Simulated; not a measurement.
**Effect of strain tensor (xx, yy, zz, yz, xz, xy) = (−1.85, −1.89, +1.44, +0.46, −0.74, +0.13) % on ScFe2**

Consider ScFe2 in the cubic Laves (MgCu2 type) structure (space group Fd-3m, No. 227; a = 6.842 Å; ferromagnetic). Axes: x, y, z lie along the cube axes.

Now apply this change: strain tensor (xx, yy, zz, yz, xz, xy) = (−1.85, −1.89, +1.44, +0.46, −0.74, +0.13) %, atoms relaxed at fixed cell.

Method: plane-wave PAW DFT at the PBEsol level (unnamed code 420 eV), spin-orbit coupling left out. k-mesh 12×12×12 (Γ-centred); smearing 0.05 eV (Fermi–Dirac).

The volume per atom decreases by 0.31 Å³ (13.34 Å³ → 13.03 Å³) and the space group becomes P-1 (No. 2) (base: Fd-3m (No. 227)). The shortest interatomic distance falls by 0.048 Å to 2.371 Å and the energy increases by 8.5 meV/atom. The pressure (mean of the normal stresses, compression positive) goes from zero to 3.9 GPa and the band gap remains zero. The magnetic state stays ferromagnetic and the largest site moment decreases by 0.06 μB, from 1.56 μB to 1.50 μB. The stress (xx, yy, zz, yz, xz, xy; compression positive) amounts to (5.3, 5.3, 1.1, -0.8, 1.3, -0.2) GPa (rough).

The magnetic state is the one reached from the starting moments; the real material's order can differ, and small cells can't hold many antiferromagnetic ones. Without a gap, meshes like the base's 12×12×12 leave anisotropic stresses uncertain by several tenths of a GPa, and small strain energies with them. No phonon test of stability was made.
